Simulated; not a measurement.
A 49-atom cell of B interstitial in hcp Ti, charge 0, off equilibrium (a step of a relaxation). These are PBE, PAW (plane waves to 420 eV) values and carry that method's errors. 4×4×4 shifted k-points, no spin polarisation. The relaxation began from host sites. No random moves were made, so the site's symmetry is held. Other starts of this defect can end lower.

```
49
Lattice="8.816 0.000 0.000 0.000 10.180 0.000 0.000 0.000 9.303" Properties=species:S:1:pos:R:3 pbc="T T T"
Ti    -0.044     1.738     1.205
Ti     0.000     3.409     3.487
Ti     1.442     0.867     3.531
Ti     1.460     4.256     1.160
Ti    -0.035     1.726     5.798
Ti    -0.016     3.419     8.136
Ti     1.446     0.863     8.059
Ti     1.459     4.244     5.806
Ti    -0.016     6.761     1.167
Ti    -0.035     8.454     3.505
Ti     1.459     5.935     3.497
Ti     1.446     9.317     1.244
Ti     0.000     6.771     5.816
Ti    -0.044     8.442     8.098
Ti     1.460     5.923     8.143
Ti     1.442     9.312     5.772
Ti     2.939     1.726     1.240
Ti     2.939     3.441     3.498
Ti     4.436     0.867     3.531
Ti     4.417     4.256     1.160
Ti     2.939     1.734     5.771
Ti     2.939     3.453     8.095
Ti     4.431     0.863     8.059
Ti     4.418     4.244     5.806
Ti     2.939     6.727     1.208
Ti     2.939     8.445     3.533
Ti     4.418     5.935     3.497
Ti     4.431     9.317     1.244
Ti     2.939     6.739     5.806
Ti     2.939     8.453     8.063
Ti     4.417     5.923     8.143
Ti     4.436     9.312     5.772
Ti     5.921     1.738     1.205
Ti     5.877     3.409     3.487
Ti     7.347     0.838     3.494
Ti     7.347     4.249     1.173
Ti     5.912     1.726     5.798
Ti     5.893     3.419     8.136
Ti     7.347     0.863     8.149
Ti     7.347     4.244     5.807
Ti     5.893     6.761     1.167
Ti     5.912     8.454     3.505
Ti     7.347     5.935     3.496
Ti     7.347     9.317     1.155
Ti     5.877     6.771     5.816
Ti     5.921     8.442     8.098
Ti     7.347     5.931     8.130
Ti     7.347     9.342     5.809
B      2.939     0.000     0.000
```

**Question.** Which atoms (counted from 1) feel the largest forces, and how much energy is released by the end of this relaxation?

**Answer.** 
| atom | Fx | Fy | Fz | size (eV/Å) |
|---|---|---|---|---|
| Ti7 | -0.33 | 0.20 | -0.20 | 0.44 |
| Ti12 | -0.33 | -0.20 | 0.20 | 0.44 |
| Ti28 | 0.33 | -0.20 | 0.20 | 0.44 |
| Ti23 | 0.33 | 0.20 | -0.20 | 0.44 |
| Ti17 | 0.00 | 0.36 | 0.21 | 0.41 |
| Ti30 | 0.00 | -0.36 | -0.21 | 0.41 |
Relaxation lowers the energy by 0.13 eV.
